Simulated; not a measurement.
**Lattice parameter c of BaNbO2N (P4/mmm, No. 123, 5 atoms in the cell; start mp-1227828) at several levels of theory**

No measured value is used here.

| level (code) | value (Å) |
|---|---|
| LDA | 4.062 |
| PBEsol | ? |
| r²SCAN | 4.099 |

Q: Fill in the missing entries.

A: 
- PBEsol, value (Å): 4.088

At all three levels the cell keeps P4/mmm with Nb at its centre, so it can be a saddle point above a distorted one. N and O are ordered, with the Nb–N chains along c. Cutoffs differ between the levels. The program's density-functional and Hartree–Fock values are scalar-relativistic unless marked +SOC, with PAW data made under PBE.

A start named mp-… is a Materials Project structure, which need not be a measured phase.
